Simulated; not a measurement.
## SnO, response to strain

Consider SnO in the litharge type structure (space group P4/nmm, No. 129; layered, stacked along the Cartesian z axis).

```
CELL_PARAMETERS angstrom
      3.83710     0.00000     0.00000
      0.00000     3.83710     0.00000
      0.00000     0.00000     4.75861
ATOMIC_POSITIONS crystal
  Sn 0.50000 0.00000 0.24344
  Sn 0.00000 0.50000 0.75656
  O  0.00000 0.00000 0.00000
  O  0.50000 0.50000 0.00000
```

Cartesian axes are those of the cell as printed.

Strains are applied to the cell and any free atomic positions relax; under biaxial strain the out-of-plane vector relaxes too; under stress the whole cell relaxes.

Levels (PAW): PBE-D3(BJ) (420 eV, without spin-orbit coupling); r2SCAN+rVV10 (500 eV, no spin-orbit coupling).

The base cell above is that of PBE-D3(BJ); each level relaxes its own structures.

| case | band gap, PBE-D3(BJ) | band gap, r2SCAN+rVV10 |
|---|---|---|
| biaxial strain −0.73 %, plane normal [001] | zero | zero |
| biaxial strain −0.38 %, plane normal [001] | zero | zero |
| biaxial strain +1.21 %, plane normal [001] | 0.18 eV | 0.23 eV |
| biaxial strain +1.80 %, plane normal [001] | 0.27 eV | 0.33 eV |
| isotropic strain +1.97 % | 0.44 eV | 0.54 eV |
| isotropic strain +5.69 % | 1.14 eV | 1.32 eV |
| uniaxial strain ε_xx = −0.65 % | zero | zero |
| uniaxial strain ε_yy = +4.26 % | 0.36 eV | 0.44 eV |
| uniaxial stress, 3 GPa compression along x | zero | 0.10 eV |
| tensor shear ε_yz = +1.38 % | zero | under 0.05 eV |
| uniaxial stress, 2 GPa compression along x | zero | under 0.05 eV |
| uniaxial stress, 5 GPa tension along x | 0.30 eV | 0.43 eV |

The two levels differ by at most 0.18 eV. Near ties aside, they put the cases in the same order.

The Γ-centred k-meshes are 12×12×10 for PBE-D3(BJ) and 9×9×7 for r2SCAN+rVV10. Stability under load was not tested beyond the relaxation. No other phases were tried; the real material may already have changed phase under such loads. All final runs are without spin polarisation. A zero or small gap at this level can be the functional's error rather than a property of the material.
